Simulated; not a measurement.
Start of a relaxation of a (8,0) black phosphorus nanotube:

```
CELL_PARAMETERS angstrom
     25.00000     0.00000     0.00000
      0.00000    25.00000     0.00000
      0.00000     0.00000     3.30000
ATOMIC_POSITIONS crystal
  P  0.77660 0.51958 0.00000
  P  0.76304 0.58776 0.50000
  P  0.67291 0.58640 0.50000
  P  0.64599 0.62669 0.00000
  P  0.68174 0.70944 0.00000
  P  0.62394 0.74805 0.50000
  P  0.56117 0.68336 0.50000
  P  0.51365 0.69281 0.00000
  P  0.48042 0.77660 0.00000
  P  0.41224 0.76304 0.50000
  P  0.41360 0.67291 0.50000
  P  0.37331 0.64599 0.00000
  P  0.29056 0.68174 0.00000
  P  0.25195 0.62394 0.50000
  P  0.31664 0.56117 0.50000
  P  0.30719 0.51365 0.00000
  P  0.22340 0.48042 0.00000
  P  0.23696 0.41224 0.50000
  P  0.32709 0.41360 0.50000
  P  0.35401 0.37331 0.00000
  P  0.31826 0.29056 0.00000
  P  0.37606 0.25195 0.50000
  P  0.43883 0.31664 0.50000
  P  0.48635 0.30719 0.00000
  P  0.51958 0.22340 0.00000
  P  0.58776 0.23696 0.50000
  P  0.58640 0.32709 0.50000
  P  0.62669 0.35401 0.00000
  P  0.70944 0.31826 0.00000
  P  0.74805 0.37606 0.50000
  P  0.68336 0.43883 0.50000
  P  0.69281 0.48635 0.00000
```

All values below come from PBE (plane waves to 420 eV, PAW). Mesh 1×1×10. No spin polarisation. Isolated but for its images some 11 Å away. A hypothetical model, rolled from the flat sheet. Fermi–Dirac width 0.02 eV. Atoms and the period are free.

### Question
What does it relax into, and how much energy is released?

### Answer
The free energy falls by 4.889 eV a period.

```
CELL_PARAMETERS angstrom
     25.00000     0.00000     0.00000
      0.00000    25.00000     0.00000
      0.00000     0.00000     3.30146
ATOMIC_POSITIONS crystal
  P  0.79149 0.52675 0.00000
  P  0.77953 0.58684 0.50000
  P  0.68827 0.59114 0.50000
  P  0.65626 0.63906 0.00000
  P  0.68720 0.72502 0.00000
  P  0.63626 0.75906 0.50000
  P  0.56868 0.69758 0.50000
  P  0.51216 0.70882 0.00000
  P  0.47325 0.79149 0.00000
  P  0.41316 0.77953 0.50000
  P  0.40886 0.68827 0.50000
  P  0.36094 0.65626 0.00000
  P  0.27498 0.68720 0.00000
  P  0.24094 0.63626 0.50000
  P  0.30242 0.56868 0.50000
  P  0.29118 0.51216 0.00000
  P  0.20851 0.47325 0.00000
  P  0.22047 0.41316 0.50000
  P  0.31173 0.40886 0.50000
  P  0.34374 0.36094 0.00000
  P  0.31280 0.27498 0.00000
  P  0.36374 0.24094 0.50000
  P  0.43132 0.30242 0.50000
  P  0.48784 0.29118 0.00000
  P  0.52675 0.20851 0.00000
  P  0.58684 0.22047 0.50000
  P  0.59114 0.31173 0.50000
  P  0.63906 0.34374 0.00000
  P  0.72502 0.31280 0.00000
  P  0.75906 0.36374 0.50000
  P  0.69758 0.43132 0.50000
  P  0.70882 0.48784 0.00000
```
